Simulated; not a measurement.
# H on the unreconstructed (101) (indexed on the two-atom tetragonal cell) surface of TiAl (top plane Al + Ti), one in a 2x1 cell, started at the site 'top Al'

All values below come from r2SCAN, at the PBE geometry (plane waves to 500 eV, PAW).

Slab: 17 atoms, 7.1 Å thick at the start under the adsorbate (thin: gaps and levels are the slab's own); k 5x6x1, smearing 0.1 eV, dipole-corrected; single point; on the structure that PBE left; no spin, no spin-orbit, no U, no dispersion correction.

```yaml
adsorption energy against ½ H2(g) at the same level: -1.02 eV
work_function_of_the_top_face: 4.35 eV
change_of_the_work_function: -0.020 eV
shift_of_the_top_vacuum_level_against_the_same_slab_when_clean: -0.018 eV
height_of_the_binding_atom_over_the_top_host_atoms: 1.025 Å
nearest_host_atoms_of_the_binding_atom: Ti at 1.92 Å, Ti at 1.92 Å, Al at 1.97 Å
host_atoms_bonded_to_the_adsorbate_at_the_end: Al + 2 Ti
cost: roughly 60 core-seconds
```

More negative is more strongly bound.
